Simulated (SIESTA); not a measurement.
## SIESTA on CaMg2 (P-6m2, 6 atoms in the cell)

A self-consistent loop that failed, and attempts to fix it. Method: DFT, GGA PBEsol, numerical atomic orbitals DZP, PseudoDojo PBEsol standard norm-conserving potentials (rewritten from UPF to PSML).

The input file:

```
# files in the folder: Ca.psml Mg.psml (PseudoDojo PBEsol standard)
SystemName  CaMg2
SystemLabel CaMg2

NumberOfAtoms                6
NumberOfSpecies              2
%block ChemicalSpeciesLabel
  1 20 Ca
  2 12 Mg
%endblock ChemicalSpeciesLabel
LatticeConstant              1.0 Ang
%block LatticeVectors
     3.472840000    0.000000000    0.000000000
    -1.736420000    3.007568000    0.000000000
     0.000000000    0.000000000   16.636002000
%endblock LatticeVectors
AtomicCoordinatesFormat      Ang
%block AtomicCoordinatesAndAtomicSpecies
     0.000000000    0.000000000    5.446460695  1
     0.000000000    0.000000000   11.189541305  1
     0.000000000    0.000000000    0.000000000  2
     1.736421736    1.002521664    2.578580310  2
     1.736421736    1.002521664   14.057421690  2
     1.736421736    1.002521664    8.318001000  2
%endblock AtomicCoordinatesAndAtomicSpecies

XC.functional                GGA
XC.authors                   PBEsol
PAO.BasisSize                DZP
PAO.EnergyShift              0.01 Ry
MeshCutoff                   300 Ry
%block kgrid.MonkhorstPack
    8   0   0  0.0
    0   8   0  0.0
    0   0   2  0.0
%endblock kgrid.MonkhorstPack
OccupationFunction           FD
ElectronicTemperature        1160.45 K

MaxSCFIterations             150
SCF.Mixer.Method             Broyden
SCF.Mixer.Weight             0.2
SCF.Mixer.History            8
SCF.DM.Tolerance             1.0E-05
Diag.ParallelOverK           true
WriteForces                  true
Charge.Mulliken              end
```

Output, abridged:

```
        iscf     Eharris(eV)        E_KS(eV)     FreeEng(eV)     dDmax    Ef(eV) dHmax(eV)
   scf:    1    -8536.454237    -8550.148073    -8550.222129  1.114081 -3.040374  6.174895
   scf:    2    -8542.004561    -8548.015937    -8548.106495  0.520576 -3.023757 11.569873
   scf:    3    -8549.950988    -8550.444748    -8550.520342  0.401089 -3.061024  3.453547
   scf:    4    -8550.613907    -8550.576050    -8550.654907  0.200031 -3.112904  1.192582
   scf:    5    -8550.595261    -8550.588996    -8550.666690  0.020464 -3.128458  0.200958
   [... 141 lines left out ...]
   scf:  147    -8550.590944    -8550.590945    -8550.668467  0.000013 -3.132394  0.000187
   scf:  148    -8550.590945    -8550.590945    -8550.668467  0.000021 -3.132394  0.000453
   scf:  149    -8550.590945    -8550.590945    -8550.668467  0.000058 -3.132395  0.001274
   scf:  150    -8550.590942    -8550.590944    -8550.668467  0.000121 -3.132393  0.002346
SCF_NOT_CONV: SCF did not converge in maximum number of steps (required).
SCF_NOT_CONV: SCF did not converge in maximum number of steps (required).
Geom step, scf iteration, dDmax, dHmax:    0   150      0.000121     0.000172
Geom step, scf iteration, dDmax, dHmax:    0   150      0.000121     0.000172

ABNORMAL_TERMINATION
ABNORMAL_TERMINATION
Stopping Program from Node:    0
Stopping Program from Node:    0
```

**Question.** Which changes of the SCF settings fix it?

**Answer.** Others may work too; of the five attempts computed here, four converged, each on its own: (1) MaxSCFIterations: 150 → 300 alone; (2) MaxSCFIterations: 150 → 300 with SCF.Mixer.Weight: 0.2 → 0.3; (3) MaxSCFIterations: 150 → 300 with SCF.Mixer.Weight: 0.2 → 0.05; (4) ElectronicTemperature: 1160.45 K → 2320.9 K, which also changes the electronic free energy.

| change | ending | iterations | electronic free energy (eV/atom) | net moment (μB/atom) |
|---|---|---|---|---|
| MaxSCFIterations: 150 → 300; SCF.Mixer.History: 8 → 2 | not converged | 300 | – | – |
| MaxSCFIterations: 150 → 300 | converged | 200 | -1425.1114 | – |
| MaxSCFIterations: 150 → 300; SCF.Mixer.Weight: 0.2 → 0.3 | converged | 25 | -1425.1114 | – |
| MaxSCFIterations: 150 → 300; SCF.Mixer.Weight: 0.2 → 0.05 | converged | 19 | -1425.1114 | – |
| ElectronicTemperature: 1160.45 K → 2320.9 K | converged | 55 | -1425.1326 | – |

The starting cell comes from a database of computed structures (which also holds hypothetical and non-ambient phases and stackings), without a prior relaxation at this level. Its lattice was rescaled by a random factor within 2.5 % of one.
